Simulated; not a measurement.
H-capped Si wires along [110]

Levels: PBE (plane waves to 420 eV, PAW); HSE06. Unmarked values and geometries are of the first. Each body is periodic along its axis alone, with about 11 Å of vacuum beside it. Idealised models, cut from the bulk lattice. Each keeps the symmetry and period of its start, and lower forms weren't sought. HSE06 ran on coarser meshes at PBE's edge points.

```tsv
body	width (Å)	energy over the bulk Si and H2 molecule (meV per atom other than the caps)	PBE gap (eV)	HSE06 gap (eV)	stiffness (nN)
(1) 14 atoms	6.99	+172	2.61	3.46	51
(2) 16 atoms	8.88	___	___	___	___
(3) 40 atoms	14.33	+94	1.43	2.08	210
(4) 46 atoms	16.81	+62	1.23	1.86	260
```

Q: Complete the blanks.

A: 
- (2) 16 atoms, energy over the bulk Si and H2 molecule (meV per atom other than the caps): +73
- (2) 16 atoms, PBE gap (eV): 2.02
- (2) 16 atoms, HSE06 gap (eV): 2.73
- (2) 16 atoms, stiffness (nN): 72
